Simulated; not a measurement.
```xyz
30
Lattice="4.2384 0.0000 0.0000 -2.1192 3.6705 0.0000 0.0000 0.0000 51.8909" Properties=species:S:1:pos:R:3 pbc="T T T"
Hg     0.0000     0.0000    -0.0039
S      0.0000     0.0000     2.5999
Hg     0.0000     4.8940     3.4562
S      0.0000     4.8940     6.0558
Hg     0.0000     2.4470     6.9132
S      0.0000     2.4470     9.5176
Hg     0.0000     4.8940    10.3739
S      0.0000     4.8940    12.9774
Hg     0.0000     2.4470    13.8335
S      0.0000     2.4470    16.4370
Hg     0.0000     4.8940    17.2931
S      0.0000     4.8940    19.8969
Hg     0.0000     2.4470    20.7531
S      0.0000     2.4470    23.3528
Hg     0.0000     0.0000    24.2101
S      0.0000     0.0000    26.8146
Hg     0.0000     2.4470    27.6709
S      0.0000     2.4470    30.2744
Hg     0.0000     0.0000    31.1305
S      0.0000     0.0000    33.7340
Hg     0.0000     2.4470    34.5901
S      0.0000     2.4470    37.1939
Hg     0.0000     0.0000    38.0501
S      0.0000     0.0000    40.6498
Hg     0.0000     4.8940    41.5071
S      0.0000     4.8940    44.1116
Hg     0.0000     0.0000    44.9678
S      0.0000     0.0000    47.5714
Hg     0.0000     4.8940    48.4275
S      0.0000     4.8940    51.0310
```

Method: PBE (plane waves to 420 eV, PAW). Spin–orbit coupling is left out; with elements this heavy it can move edges by tenths of an eV. Its k-point mesh 12×12×1, Fermi–Dirac width 0.01 eV.

**Question.** Which polytype is this, and how does it compare with the cubic form?

**Answer.** HgS 15R (hchhh), stacking ACBCBCBABABACAC, hexagonality 80 %, space group R3m (a stacking that need not occur in nature); +2.3 meV/atom against 3C, layer spacing over a = 0.8162 (ideal 0.8165).
